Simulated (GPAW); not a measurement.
# Energy from pressure between two volumes: CdTe (R3m, 2 atoms in the cell)

```
CELL_PARAMETERS angstrom
      0.00000     3.24972     3.24972
      3.24972     0.00000     3.24972
      3.24972     3.24972     0.00000
ATOMIC_POSITIONS crystal
  Cd 0.00444 0.00444 0.00444
  Te 0.25000 0.25000 0.25000
```

Method of the run: PBE, GPAW PAW datasets PBE (gpaw-data 1.0.1) (plane waves; GPAW).

Settings: mode = pw; ecut = 1320 eV; xc = PBE; kpts = 3 3 3; mesh shift (steps) = 0 0 0; occupations.name = fermi-dirac; occupations.width = 0.05 eV; nbands = -6; convergence.density = 1e-05 e/electron; convergence.energy = 1e-05 eV/electron. This cutoff ends a ladder whose last two steps agree within 1 meV/atom.

The second cell is the first with its lattice scaled by 0.98, at the same fractional positions.

The starting cell has typed, rounded lattice constants, without a prior relaxation at this level. Its lattice was rescaled by up to half a per cent. One atom was moved a little off its site on purpose.

| cell | volume (Å³/atom) | pressure (GPa) | F less the first cell's (meV/atom) |
|---|---|---|---|
| first | 34.3193 | 2.68 | 0.00 |
| second | 32.3010 | 5.90 | ? |

### Question
Estimate the energy of the second cell from the pressures, and the bulk modulus between the two volumes.

### Answer
With P = −dF/dV, the trapezoid gives ΔF ≈ −(P₁ + P₂)/2 · ΔV = −(4.290 GPa) · (-2.0183 Å³) = 54.04 meV/atom (1 eV/Å³ = 160.22 GPa). The modulus at fixed fractional positions is B = −ΔP/Δln V = 53 GPa, a mean over the interval; zero pressure lies outside it, so this is not the modulus at equilibrium. P(V) is curved, so the trapezoid lies high by about |ΔV|³·B·(1 + B′)/(12·V̄²) = 1.02 meV/atom for an assumed B′ = 4, which leaves 53.02 meV/atom. The runs gave 52.94 meV/atom, a miss of 0.08 meV/atom. Cases were kept where this miss is small, so the page shows the method and is no test of it.

Left out of this page: 15 runs of the series outside the window shown, repeating another row's setting, or not comparable.
